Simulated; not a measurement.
The parent structure is CdO in the rock salt structure (space group Fm-3m, No. 225; a = 4.691 Å).

One thing is altered: Mg takes the place of Cd on all its sites; the structure is relaxed again.

Levels (PAW, earlier PAW set): PBEsol (420 eV, spin-orbit coupling left out); r2SCAN (500 eV, no spin-orbit coupling); HSE06 (420 eV, without spin-orbit coupling); PBEsol+SOC (420 eV, noncollinear with spin-orbit coupling); HSE06+SOC (420 eV, spin-orbit coupling included).

One geometry, relaxed with PBEsol, under each level:

Notes on the quantities. hole mass: degenerate bands, along [100].

The valence-band top lists the three highest levels at Γ (Kramers pairs under SOC), from the VBM.

| level | band gap | lowest conduction level above the VBM at special points | valence-band top at Γ | electron mass | hole mass | pressure |
|---|---|---|---|---|---|---|
| PBEsol | 4.62 eV | Γ 4.62 eV; L 7.74 eV; X 8.95 eV; K 9.93 eV | 0.00, 0.00, 0.00 eV | 0.34 mₑ (at Γ) | 0.38, 2.1, 2.1 mₑ (at Γ) | 0.1 kbar |
| r2SCAN | 5.62 eV | Γ 5.62 eV; L 8.82 eV; X 10.05 eV; K 11.08 eV | – | – | 0.46, 2.2, 2.2 mₑ (at Γ) | -8.5 kbar |
| HSE06 | ___ | ___ | – | – | – | – |
| PBEsol+SOC | 4.61 eV | Γ 4.61 eV; L 7.73 eV; X 8.94 eV; K 9.92 eV | 0.00, 0.00, -0.04 eV | 0.34 mₑ (at Γ) | 0.53, 2.1 mₑ (at Γ) | 0.1 kbar |
| HSE06+SOC | ___ | ___ | ___ | – | – | – |

Q: Give the withheld HSE06 and HSE06+SOC results.

A: 
- HSE06, band gap: 6.46 eV
- HSE06, lowest conduction level above the VBM at special points: Γ 6.46 eV; L 9.69 eV; X 10.87 eV
- HSE06+SOC, band gap: 6.45 eV
- HSE06+SOC, lowest conduction level above the VBM at special points: Γ 6.45 eV; L 9.67 eV; X 10.86 eV
- HSE06+SOC, valence-band top at Γ: 0.00, 0.00, -0.04 eV

Single points use the geometry relaxed with PBEsol. Their cutoffs differ, which shifts pressures a little. The spin-orbit shifts are approximate. Masses are band curvatures over ±0.01 Å⁻¹ around the edge. Stability against distortions was not tested. The runs without spin-orbit coupling are not spin-polarised. A zero or small gap of CdO can be the functional's error rather than a property of the material.
